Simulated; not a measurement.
Take Ta2O5 (space group C2, No. 5; a = 5.924 Å, b = 5.076 Å, c = 5.749 Å, α = γ = 90.00°, β = 117.45°; a cell from a computed database, its experimental status unchecked) as the base.

Modification: every lattice vector is shortened by 1.84 %, atoms relaxed at fixed cell.

Levels (PAW): PBEsol (420 eV, spin-orbit coupling left out); r2SCAN (500 eV, no SOC); HSE06 (420 eV, no spin-orbit coupling).

At the geometry relaxed with PBEsol, these levels gave the following band gaps, in shuffled order: (a) 3.80 eV, (b) 2.83 eV, (c) 2.38 eV.

### Question
Match each gap to its level.

### Answer
(a) HSE06; (b) r2SCAN; (c) PBEsol.

Single points use the geometry relaxed with PBEsol. HSE06 gaps are upper bounds (no full band path). Spin-orbit coupling, missing from the scalar runs, can matter with Ta. The cells carry an imposed strain or load. Whether these cells are dynamically stable was not tested.
